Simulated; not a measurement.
Time series of an NVE run of MoS2 (2H layers), cell Mo32S64, begun in the crystal structure [in the run: it stayed crystalline; density 4.96 g/cm³]. The numbers are results of PBE + D3(BJ) (plane waves, PAW), not measurements. Free energies are counted from the first row's. On the run's last frame a denser k-mesh moved the forces by 0.024 eV/Å rms, the static pressure by -0.39 GPa and the free energy by -16 meV/atom, which is about how far such values are converged.

| t (fs) | F − F0 (eV) | E_kin (eV) | P (GPa) | gap at the supercell's Γ (eV) |
|---|---|---|---|---|
| 0.0 | 0.000 | 9.163 | 0.41 | 0.75 |
| 40.0 | -0.110 | 9.272 | -1.05 | 0.82 |
| 80.0 | 0.307 | 8.856 | 0.49 | 0.77 |
| 120.0 | 0.659 | 8.506 | -0.46 | 0.79 |
| 160.0 | -0.572 | 9.734 | -0.10 | 0.76 |
| 200.0 | 0.901 | 8.263 | -0.08 | 0.79 |
| 240.0 | 1.272 | 7.894 | 0.05 | 0.73 |
| 280.0 | -0.253 | 9.416 | -0.25 | 0.73 |
| 320.0 | 0.012 | 9.149 | -0.21 | 0.68 |
| 360.0 | -0.109 | 9.270 | -0.10 | 0.78 |
| 400.0 | -0.522 | 9.680 | -0.60 | 0.79 |
| 440.0 | -0.628 | 9.787 | 0.01 | 0.74 |
| 480.0 | -0.029 | 9.191 | -0.84 | 0.77 |
| 520.0 | 0.014 | 9.149 | 0.36 | 0.76 |
| 560.0 | 0.549 | 8.614 | -0.74 | 0.79 |
| 600.0 | 0.196 | 8.968 | 0.48 | 0.73 |
| 640.0 | 0.055 | 9.109 | -0.78 | 0.75 |
| 680.0 | 0.532 | 8.631 | 0.52 | 0.77 |
| 720.0 | 0.701 | 8.465 | -0.87 | 0.75 |
| 760.0 | 0.374 | 8.792 | 0.67 | 0.80 |
| 800.0 | 0.689 | 8.477 | -0.87 | 0.80 |
| 840.0 | 0.465 | 8.699 | 0.68 | 0.76 |
| 880.0 | 1.146 | 8.021 | -0.69 | 0.80 |
| 920.0 | 0.598 | 8.567 | 0.70 | 0.76 |
| 960.0 | 0.113 | 9.050 | -0.91 | 0.78 |
| 1000.0 | 0.426 | 8.737 | 0.60 | 0.67 |
| 1040.0 | -0.217 | 9.379 | -1.05 | 0.82 |
| 1080.0 | -0.769 | 9.929 | 0.28 | 0.75 |
| 1120.0 | -0.084 | 9.246 | -0.91 | 0.78 |
| 1160.0 | 0.258 | 8.905 | 0.45 | 0.75 |
| 1200.0 | -0.342 | 9.504 | -0.86 | 0.79 |
| 1240.0 | 1.027 | 8.139 | 0.50 | 0.74 |
| 1280.0 | 0.387 | 8.778 | -0.49 | 0.77 |
| 1320.0 | 0.516 | 8.649 | 0.32 | 0.72 |
| 1360.0 | 1.106 | 8.059 | -0.28 | 0.78 |
| 1400.0 | -0.043 | 9.208 | 0.08 | 0.79 |
| 1440.0 | 0.048 | 9.113 | -0.26 | 0.74 |
| 1480.0 | 0.085 | 9.076 | -0.07 | 0.75 |
| 1520.0 | 0.951 | 8.215 | -0.26 | 0.71 |
| 1560.0 | -0.384 | 9.546 | -0.20 | 0.79 |
| 1600.0 | -0.186 | 9.347 | -0.31 | 0.71 |
| 1640.0 | -0.808 | 9.964 | -0.42 | 0.78 |
| 1680.0 | 0.281 | 8.882 | -0.14 | 0.78 |
| 1720.0 | -0.229 | 9.392 | -0.54 | 0.79 |
| 1760.0 | -0.692 | 9.851 | -0.06 | 0.72 |

**Question.** Estimate the mean temperature and pressure of the run and judge its energy conservation.

**Answer.** With 3N − 3 = 285 degrees of freedom, T = 2⟨E_kin⟩/((3N − 3)k_B) = 728 ± 1 K over all steps; mean pressure -0.16 ± 0.02 GPa; F + E_kin drifts by 0.00 meV/atom per ps, negligible against the kinetic energy of 94 meV/atom. The gap at the supercell's Γ point averages 0.76 eV.
